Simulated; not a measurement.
Response to strain in TaC

Take TaC in the rock salt structure (space group Fm-3m, No. 225; a = 4.4628 Å; relaxed with 0.1 eV smearing) as the base. Axes: x, y, z lie along the cube axes.

Strains are applied to the cell and any free atomic positions relax; under biaxial strain the out-of-plane vector relaxes too; under stress the whole cell relaxes.

Calculations: r2SCAN (plane waves to 500 eV, PAW, no SOC), earlier PAW set.

Notes on the quantities. energy relative to the base: free energy F.

```csv
change,energy relative to the base,space group,shortest interatomic distance
base,0 meV/atom,Fm-3m (No. 225),223.1 pm
"biaxial strain −0.66 %, plane normal [001], relaxed out of plane",+2.6 meV/atom,I4/mmm (No. 139),221.7 pm
"biaxial strain −4.02 %, plane normal [110], relaxed out of plane",___,Immm (No. 71),___
"biaxial strain +1.73 %, plane normal [111], relaxed out of plane",+13 meV/atom,R-3m (No. 166),224.8 pm
"biaxial strain +4.61 %, plane normal [111], relaxed out of plane",+88 meV/atom,R-3m (No. 166),227.8 pm
isotropic strain +1.74 %,___,Fm-3m (No. 225),227.0 pm
"uniaxial stress, 8 GPa compression along x",+2.9 meV/atom,I4/mmm (No. 139),___
tensor shear ε_xy = −0.62 %,+1.0 meV/atom,Immm (No. 71),223.1 pm
"uniaxial stress, 5 GPa tension along z",+1.3 meV/atom,I4/mmm (No. 139),222.9 pm
tensor shear ε_xy = −2.13 %,+12 meV/atom,Immm (No. 71),223.1 pm
```

Some entries are withheld; estimate them.


- biaxial strain −4.02 %, plane normal [110], relaxed out of plane, energy relative to the base: +87 meV/atom
- biaxial strain −4.02 %, plane normal [110], relaxed out of plane, shortest interatomic distance: 214.2 pm
- isotropic strain +1.74 %, energy relative to the base: +30 meV/atom
- uniaxial stress, 8 GPa compression along x, shortest interatomic distance: 220.8 pm

Stability under load was not tested beyond the relaxation. All final runs are without spin polarisation. An odd electron count without spin: TaC.

The program is a quantum-chemistry and plane-wave code.
